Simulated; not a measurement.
For WTe2 (P6₃/mmc, No. 194; start mp-1019322; another space group than a measured phase of this formula), LDA (plane waves, PAW) gives:

```
Quantity                           Value
------------------------------  --------
equilibrium lattice constant a   3.476 Å
lattice parameter c             13.826 Å
```

Q: What does PBE (plane waves, PAW) give for the same quantities?

A: 
- lattice constant a: 3.559 Å (grows by 2.4 %)
- lattice parameter c: 15.387 Å (rises by 11 %)

Changes are worked out from the printed values.

Unless a cell is named, each level is at its own relaxed cell (LDA 24.11, PBE 28.14 Å³/atom).

Levels without +SOC leave out spin–orbit coupling, which shifts energies and cells of such heavy elements.

Caveats: the relaxation could not lower the start's symmetry, so the cell can be a saddle point above a distorted one (LDA, PBE). The program's density-functional and Hartree–Fock values are scalar-relativistic unless marked +SOC, with PAW data made under PBE.

A start named mp-… is a Materials Project structure, which can be a computed phase never made.
